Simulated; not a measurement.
A calculation on NiAs-type CoSb returned lattice constant a 3.918 Å, lattice parameter c 5.240 Å, equilibrium volume per atom 17.41 Å³/atom, bulk modulus 123 GPa, cohesive energy 4.21 eV/atom, formation enthalpy -0.064 eV/atom.

For reference: formation enthalpy -0.217 ± 0.04 eV/atom (measured, 298 K, copied from a table, unchecked, not corrected to a static lattice; as tabulated in Wang et al. (2021), doi:10.1038/s41598-021-94550-5).

Problem. Which level of theory produced these numbers?
A) LDA
B) RPBE
C) PBEsol
D) rVV10

Solution. D, rVV10

The others give: LDA 3.789 Å, 5.081 Å, 15.79 Å³/atom, 163 GPa, 5.41 eV/atom, -0.247 eV/atom; RPBE 3.911 Å, 5.233 Å, 17.33 Å³/atom, 123 GPa, 3.40 eV/atom, -0.094 eV/atom; PBEsol 3.825 Å, 5.119 Å, 16.21 Å³/atom, 152 GPa, 4.68 eV/atom, -0.206 eV/atom.

Unless a cell is named, each level is at its own relaxed cell (LDA 15.79, PBEsol 16.21, RPBE 17.33, rVV10 17.41 Å³/atom).

The crystal itself was run without spin with LDA, RPBE, PBEsol, rVV10; a magnetic state was not tried in these runs.

Caveats: an element that serves as reference has a cell well above its measured volume (RPBE). The program's density-functional and Hartree–Fock values are scalar-relativistic unless marked +SOC, with PAW data made under PBE.
